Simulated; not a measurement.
Start from InP in the zinc blende structure (space group F-43m, No. 216; a = 5.878 Å). Axes: x, y, z lie along the cube axes.

Level of theory: PBEsol, PAW, cutoff 420 eV, spin-orbit coupling left out.

Strains are applied to the cell and any free atomic positions relax; under biaxial strain the out-of-plane vector relaxes too.

One change was made to it. Results:

The band gap falls by 0.06 eV (0.57 eV → 0.51 eV); the energy grows by 0.3 meV/atom.

Q: Which change produced these results?
A) biaxial strain +1.00 %, plane normal [001], relaxed out of plane
B) biaxial strain +1.50 %, plane normal [001], relaxed out of plane
C) biaxial strain +0.50 %, plane normal [001], relaxed out of plane
D) biaxial strain +2.50 %, plane normal [001], relaxed out of plane

A: C, biaxial strain +0.50 %, plane normal [001], relaxed out of plane. For comparison, the band gap in the other runs: biaxial strain +1.00 %, plane normal [001], relaxed out of plane gives 0.46 eV; biaxial strain +1.50 %, plane normal [001], relaxed out of plane gives 0.40 eV; biaxial strain +2.50 %, plane normal [001], relaxed out of plane gives 0.30 eV.

Gaps are read on the SCF mesh and a high-symmetry path. No phonon test of stability was made. A zero or small gap of InP under biaxial strain +2.50 %, plane normal [001], relaxed out of plane can be the functional's error rather than a property of the material.
